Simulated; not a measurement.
Starting structure for SiCl3 on the (100) surface of germanium (2x1 monohydride; a constructed slab, bottom: dihydride, held), one in a cell of 66 Å², started at the site 'bridge H-H (span 3.6 Å)'.

```xyz
48
Lattice="8.1459 0.0000 0.0000 0.0000 8.1459 0.0000 0.0000 0.0000 31.5000" Properties=species:S:1:pos:R:3 pbc="T T T"
Ge     2.0365     0.0000    10.5506
Ge     2.0365     4.0729    10.5506
Ge     6.1094     0.0000    10.5506
Ge     6.1094     4.0729    10.5506
Ge     2.0365     2.0365    11.9906
Ge     2.0365     6.1094    11.9906
Ge     6.1094     2.0365    11.9906
Ge     6.1094     6.1094    11.9906
Ge    -0.0190     2.0365    13.4171
Ge    -0.0190     6.1094    13.4171
Ge     4.0920     2.0365    13.4171
Ge     4.0920     6.1094    13.4171
Ge    -0.0367     0.0000    14.8481
Ge    -0.0367     4.0729    14.8481
Ge     4.1096     0.0000    14.8481
Ge     4.1096     4.0729    14.8481
Ge     2.0365     0.0000    16.1882
Ge     2.0365     4.0729    16.1882
Ge     6.1094     0.0000    16.3753
Ge     6.1094     4.0729    16.3753
Ge     2.0365     2.0365    17.5704
Ge     2.0365     6.1094    17.5704
Ge     6.1094     2.0365    17.8529
Ge     6.1094     6.1094    17.8529
Ge     0.1234     2.0365    19.1560
Ge     0.1234     6.1094    19.1560
Ge     3.9496     2.0365    19.1560
Ge     3.9496     6.1094    19.1560
Ge     0.7734     0.0000    20.4184
Ge     0.7734     4.0729    20.4184
Ge     3.2995     0.0000    20.4184
Ge     3.2995     4.0729    20.4184
H      3.2426     0.0000     9.5455
H      3.2426     4.0729     9.5455
H      0.8304     0.0000     9.5455
H      0.8304     4.0729     9.5455
H      7.3155     0.0000     9.5455
H      7.3155     4.0729     9.5455
H      4.9033     0.0000     9.5455
H      4.9033     4.0729     9.5455
H      0.2488     0.0000    21.8827
H      0.2488     4.0729    21.8827
H      3.8241     0.0000    21.8827
H      3.8241     4.0729    21.8827
Si     2.0365     0.0000    22.7027
Cl     3.9565     0.0000    23.4027
Cl     1.0765     1.6628    23.4027
Cl     1.0765    -1.6628    23.4027
```

Calculation: PBE (plane waves to 420 eV, PAW).

Slab: 48 atoms, 12.3 Å thick at the start with caps and adatoms under the adsorbate (thin: gaps and levels are the slab's own); k 3x3x1, smearing 0.01 eV, dipole-corrected; 24 atoms held, the rest relaxed; start symmetry kept, larger cells not searched; spin-polarised, no spin-orbit, no U, no dispersion correction. Held atoms (counted from 1): 1, 2, 3, 4, 5, 6, 7, 8, 9, 10, 11, 12, 13, 14, 15, 16, 33, 34, 35, 36, 37, 38, 39, 40.

Q: Which atoms move most when this structure relaxes, how far, and what energy is gained?

A: the energy falls by 3.18 eV; the adsorbate took H from the surface and left as HCl3Si. The run ends with a moment of 1.0 μB a cell, a value that depends on the mesh. At the end no host atom lies within bonding distance. In PBE it is, or lies within 0.03 eV of, the lowest of the starts that converged. Moves over a fifth of the largest (Å, atoms counted from 1):

```json
[
 {"atom": "Cl46", "Δx": "1.19", "Δy": "0.00", "Δz": "2.52"},
 {"atom": "Si45", "Δx": "1.31", "Δy": "0.00", "Δz": "2.24"},
 {"atom": "Cl47", "Δx": "1.21", "Δy": "0.01", "Δz": "2.05"},
 {"atom": "Cl48", "Δx": "1.21", "Δy": "-0.01", "Δz": "2.05"},
 {"atom": "H43", "Δx": "-0.24", "Δy": "0.00", "Δz": "1.60"}
]
```

Path of the relaxation:

```
step  E − E_final (eV)  largest force component (eV/Å)
----  ----------------  ------------------------------
1                3.176                           4.913
5                1.076                           0.524
9                0.859                           0.407
13               0.744                           0.431
16               0.438                           1.173
20               0.037                           0.084
24               0.005                           0.055
28               0.000                           0.006
```
